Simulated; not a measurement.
We consider fluorite HfO2 (high-temperature phase), described by B3LYP (VWN-RPA form) (plane waves, PAW).

Run with plane-wave cutoff 520 eV, 8×8×8 k mesh, scalar-relativistic PAW data made under PBE.

Computed at the level's own relaxed cell.

Elastic tensor (GPa, Voigt notation, ions relaxed):

```
  577.4    98.1    98.1     0.0     0.0     0.0
   98.1   577.4    98.1     0.0     0.0     0.0
   98.1    98.1   577.4     0.0     0.0     0.0
    0.0     0.0     0.0    73.7     0.0     0.0
    0.0     0.0     0.0     0.0    73.7     0.0
    0.0     0.0     0.0     0.0     0.0    73.7
```

Work out the Voigt, Reuss and Hill averages of the bulk and shear moduli, Young's modulus and Poisson's ratio from the printed constants.

K_V = [C11 + C22 + C33 + 2(C12 + C13 + C23)]/9 = [1732.2 + 2 × 294.3]/9 = 257.9 GPa. G_V = [1732.2 − 294.3 + 3 × 221.1]/15 = 140.1 GPa. From the compliances S = C⁻¹, K_R = 257.9 and G_R = 101.9 GPa. Hill means: K = 257.9, G = 121.0 GPa. E = 9KG/(3K + G) = 314 GPa, ν = (3K − 2G)/(6K + 2G) = 0.30, K/G = 2.13.

Note: symmetry holds this phase in the static calculation, where it need not be a minimum; held by symmetry at 0 K, a high-temperature phase can be a saddle point.

Spin–orbit coupling is not included.

The computed numbers hold no vibrational or temperature effects.
